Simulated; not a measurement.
Consider BN in the h-BN type structure (space group P6_3/mmc, No. 194; a = 2.506 Å, c = 6.615 Å).

The values are results of Kohn–Sham DFT with the PBE-D3(BJ) functional, run with PAW and 420 eV plane waves, no spin-orbit coupling, not measurements.

One change was made to it. Results:

The band gap falls by 0.20 eV, from 4.24 eV to 4.04 eV; the electron mass (principal values) changes from 0.26, 2.4, 2.8 mₑ to 0.31, 0.83, 2.1 mₑ; the gap character becomes indirect, K–Γ (17 % along) → L–M (50 % along) (base: indirect, k = (0.267, 1/3, 0) in the run's primitive reciprocal basis → M); the smallest direct gap decreases by 0.30 eV to 4.34 eV; the volume per atom shrinks by 1.30 Å³ to 7.70 Å³.

**Question.** Which change produced these results?
(A) P = 60 GPa
(B) P = 45 GPa
(C) P = 18 GPa
(D) P = 9 GPa
(E) P = 30 GPa

**Answer.** D, P = 9 GPa. For comparison, the band gap in the other runs: P = 45 GPa gives 3.72 eV; P = 60 GPa gives 3.64 eV; P = 18 GPa gives 3.95 eV; P = 30 GPa gives 3.86 eV.

Effective masses come from finite differences of ±0.01 Å⁻¹. No symmetry-breaking start was tried, so stability is untested. The cell may lie outside the range where this phase exists.
